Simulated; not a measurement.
Base system: WSi$_{2}$ (space group I4/mmm, No. 139; a = 3.229 Å, c = 7.870 Å; relaxed with 0.1 eV smearing). Axes: x, y, z lie along a, b, c of the conventional cell.

Computed with PBE (PAW; 420 eV plane waves; scalar-relativistic without spin-orbit coupling).

Base values:

| Quantity | Result |
|---|---|
| Band gap | zero |
| Shortest interatomic distance | 260.5 pm |

One thing is altered: a pure shear with ε_xz = ε_zx = 0.0143, atoms relaxed at fixed cell.

Problem. Predict the new stress.

Solution. The stress (xx, yy, zz, yz, xz, xy; compression positive) comes out as (0.2, 0.2, 0.2, 0.0, -5.6, 0.0) GPa.

Problem. How does this affect the energy relative to the base?

Solution. The energy rises by 6.9 meV/atom.

Problem. How does this affect the band gap?

Solution. The band gap stays zero.

Problem. How does this affect the shortest interatomic distance?

Solution. The shortest interatomic distance stays 260.5 pm.

The cells carry an imposed strain or load. No phonon test of stability was made. The final runs are not spin-polarised.
